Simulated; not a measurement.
## 1T (CdI2-type) MgBr2

All values below come from G0W0@PBEsol+SOC (hard PAW, contour deformation, complete-basis limit, spin–orbit shift from PBEsol).

Run with largest k mesh 9×9×4 (not extrapolated in the mesh).

Cell: measured lattice: a = 3.8100 Å, b = 3.8100 Å, c = 6.2600 Å, α = 90.00°, β = 90.00°, γ = 120.00°.

band gap: 6.50 eV

Note: spin–orbit coupling enters as the shift of the gap found with a semilocal functional; cell and atoms aren't relaxed at this level.

Static lattice: no zero-point or thermal effects.

The program is a code for electronic structure.
